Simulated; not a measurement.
Start of a relaxation of (GaSb)6/(InP)6 zinc blende (001) superlattice on GaSb:

```xyz
24
Lattice="4.3996 0.0000 0.0000 0.0000 4.3996 0.0000 0.0000 0.0000 35.8846" Properties=species:S:1:pos:R:3 pbc="T T T"
Ga     0.0000     0.0000     0.0000
Sb     2.1998     0.0000     1.5503
Ga     2.1998     2.1998     3.1006
Sb     0.0000     2.1998     4.6508
Ga     0.0000     0.0000     6.2011
Sb     2.1998     0.0000     7.7514
Ga     2.1998     2.1998     9.3016
Sb     0.0000     2.1998    10.8519
Ga     0.0000     0.0000    12.4022
Sb     2.1998     0.0000    13.9525
Ga     2.1998     2.1998    15.5027
Sb     0.0000     2.1998    17.0530
In     0.0000     0.0000    18.5482
P      2.1998     0.0000    19.9883
In     2.1998     2.1998    21.4284
P      0.0000     2.1998    22.8685
In     0.0000     0.0000    24.3086
P      2.1998     0.0000    25.7488
In     2.1998     2.1998    27.1889
P      0.0000     2.1998    28.6290
In     0.0000     0.0000    30.0691
P      2.1998     0.0000    31.5092
In     2.1998     2.1998    32.9493
P      0.0000     2.1998    34.3894
```

These are PBE (plane waves to 420 eV, PAW) values and carry that method's errors. Scalar-relativistic, without spin–orbit coupling. Its k-point mesh 7×7×1, Fermi–Dirac width 0.01 eV.

Held fixed: cell quantities a, b, angles; free forces relaxed under 0.02 eV/Å.

Task: What does it relax into, and how much energy is released?

Result: The energy falls by 0.374 eV, and the end has space group Pmm2, which the start had and the run cannot lower.

```xyz
24
Lattice="4.3996 0.0000 0.0000 0.0000 4.3996 0.0000 0.0000 0.0000 35.6657" Properties=species:S:1:pos:R:3 pbc="T T T"
Ga     0.0000     0.0000    -0.1743
Sb     2.1998     0.0000     1.3680
Ga     2.1998     2.1998     2.9094
Sb     0.0000     2.1998     4.4602
Ga     0.0000     0.0000     6.0084
Sb     2.1998     0.0000     7.5579
Ga     2.1998     2.1998     9.1097
Sb     0.0000     2.1998    10.6596
Ga     0.0000     0.0000    12.2143
Sb     2.1998     0.0000    13.7617
Ga     2.1998     2.1998    15.3199
Sb     0.0000     2.1998    16.8492
In     0.0000     0.0000    18.6287
P      2.1998     0.0000    20.0502
In     2.1998     2.1998    21.4824
P      0.0000     2.1998    22.8957
In     0.0000     0.0000    24.3203
P      2.1998     0.0000    25.7356
In     2.1998     2.1998    27.1578
P      0.0000     2.1998    28.5733
In     0.0000     0.0000    29.9937
P      2.1998     0.0000    31.4106
In     2.1998     2.1998    32.8289
P      0.0000     2.1998    34.2605
```
